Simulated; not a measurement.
SrAl$_{2}$Si$_{2}$ (P-3m1), the program with PBEsol, DFPT electron-phonon coupling, linearised Boltzmann equation. Phonon-limited resistivity 39.1 μΩ·cm at 300 K along x (a = (4.18, 0.00, 0.00) Å; b = (-2.09, 3.62, 0.00) Å; c = (0.00, 0.00, 7.32) Å), 53.2 μΩ·cm at 400 K.

Estimate the electronic thermal conductivity at 300 K by the Wiedemann-Franz law (L₀ = 2.44×10⁻⁸ W·Ω/K²).

L₀T/ρ = 2.44×10⁻⁸ × 300/(39.1×10⁻⁸) = 18.7 W/(m·K). Inelastic scattering puts the true Lorenz number somewhat under L₀ near and below the Debye temperature.

What is the classical skin depth at 1 GHz (nonmagnetic, μ₀ = 1.257×10⁻⁶ H/m)?

δ = √(ρ/(π f μ₀)) = 9950 nm.

What temperature coefficient of resistance follows, and how does it compare with 1/T?

(ρ₄₀₀ − ρ₃₀₀)/(100 K × ρ₃₀₀) = 3.61×10⁻³ K⁻¹, against 1/T = 3.33×10⁻³ K⁻¹ for a resistivity proportional to T. It lies higher because phonons are still being populated at 300 K; impurities would add a constant and lower it.

A metal at this level (no band gap). Only scattering by harmonic phonons is included (no impurities, grain boundaries, electron-electron scattering or thermal expansion). Spin-orbit coupling is left out. Values near or above 100 μΩ·cm, or paths under about 2 nm, lie near resistivity saturation, where the Boltzmann equation overshoots. Few carriers conduct, so the values hang on small band overlaps. Halving the electron mesh (24x24x12) moves the resistivity by up to 5 % at 300 K. Smearing 0.20 eV; phonons on a 4x4x2 q mesh, which this run doesn't test.

Computed structure with no diffraction record at hand here (it may be known, metastable or hypothetical): SrAl2Si2 (P-3m1).
